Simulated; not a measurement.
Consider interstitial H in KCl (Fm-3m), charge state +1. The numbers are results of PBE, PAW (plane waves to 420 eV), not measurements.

Cell of 64 host sites held at the relaxed PBE lattice; the Γ point alone; Fermi-Dirac width 0.01 eV, spin-restricted; finite-size errors left in. No zero-point or tunnelling terms. The charge state is imposed; whether it is stable for some Fermi level was not computed. Sites that were not tried may lie lower.

Barriers: single points on a 2×2×2 k-point mesh shifted by half a step at the bands' geometries.

The step: several atoms move together, H the farthest; the atom moves 2.24 Å along (-0.25, -0.25, 0.00) of the unit cell; the moving atom starts with neighbours Cl at 1.57, Cl at 1.58 Å and ends with Cl at 1.57, Cl at 1.58 Å.

Task: Give the migration barrier of this step at the level PBE, PAW.

Result: 0.35 eV, the same both ways. At the saddle the moving atom has neighbours Cl at 1.32 Å. The saddle point's order was not checked, and it lies on a symmetry element of the cell, where a band can be held.
